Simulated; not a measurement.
fluorite-type CoSi2 (1 1 1) on ceria (1 1 1) (film strained to the substrate, started from cuts of the bulks and a machine-learned relaxation; slabs Ce4O10 and Co3Si6, which can lie off the formulas; of A or B type as the cell shows)

A periodic stack without vacuum, fluorite-type CoSi2 (1 1 1) on ceria (1 1 1) (film strained to the substrate, started from cuts of the bulks and a machine-learned relaxation; slabs Ce4O10 and Co3Si6, which can lie off the formulas; of A or B type as the cell shows): substrate slab Ce4O10, film Co3Si6, surface cells [[0, -1], [1, -1]] and [[1, 0], [0, 1]], film strained by +1.9 and +1.9 %, outermost planes O/O and Si/Si as cut, which need not be the usual terminations and can put a slab off its formula.

The start was prepared with a machine-learned potential, and the result is one local minimum, with the in-plane cell held and forces under 0.04 eV/Å; the film can end far from its bulk form.

Computed with PBE (plane waves to 420 eV, PAW). Spin–orbit coupling is left out; the runs are not spin-polarised; PBE gaps are too small against experiment; cerium has no Hubbard term. Its k-point mesh 9×9×1, Fermi–Dirac width 0.05 eV.

| Property | Value |
|---|---|
| interface area | 12.9 Å² |
| period | 24.54 Å |
| heights between the nearest atoms of the two slabs at the two interfaces | 1.07 and 1.07 Å |
| Co–O contacts across the interfaces within 1.22 times the sum of covalent radii | 2, mean 2.05 Å |
| O–Si contacts across the interfaces within 1.22 times the sum of covalent radii | 2, mean 1.62 Å |
| hole barrier (PBE) | 0.10 eV |
| electron barrier (PBE) | 1.79 eV |

```yaml
crystal:
  lattice:
    - [3.86368, 0.00018, 0.05858]
    - [1.93243, 3.34596, -0.02514]
    - [-1.39028, -1.23719, 24.54888]
  atoms:
    - { symbol: Ce, position: [0.20982, 0.85370, 0.12199] }
    - { symbol: Ce, position: [0.54663, 0.25094, 0.25021] }
    - { symbol: Ce, position: [0.88227, 0.64743, 0.37901] }
    - { symbol: Ce, position: [0.21862, 0.04162, 0.50725] }
    - { symbol: O, position: [0.87859, 0.50929, 0.09418] }
    - { symbol: O, position: [0.21251, 0.80249, 0.01124] }
    - { symbol: O, position: [0.21258, 0.90167, 0.21794] }
    - { symbol: O, position: [0.54514, 0.20459, 0.15515] }
    - { symbol: O, position: [0.54842, 0.29825, 0.34685] }
    - { symbol: O, position: [0.88053, 0.60000, 0.28239] }
    - { symbol: O, position: [0.88348, 0.69471, 0.47410] }
    - { symbol: O, position: [0.21627, 0.99638, 0.41130] }
    - { symbol: O, position: [0.21136, 0.10668, 0.61790] }
    - { symbol: O, position: [0.54975, 0.39385, 0.53505] }
    - { symbol: Co, position: [0.37074, 0.82441, 0.68934] }
    - { symbol: Co, position: [0.71108, 0.21667, 0.81455] }
    - { symbol: Co, position: [0.05191, 0.60955, 0.93974] }
    - { symbol: Si, position: [0.03153, 0.48882, 0.66168] }
    - { symbol: Si, position: [0.69083, 0.20045, 0.72151] }
    - { symbol: Si, position: [0.37483, 0.87187, 0.78335] }
    - { symbol: Si, position: [0.04747, 0.56674, 0.84574] }
    - { symbol: Si, position: [0.73177, 0.27353, 0.90759] }
    - { symbol: Si, position: [0.39093, 0.96263, 0.96747] }
```
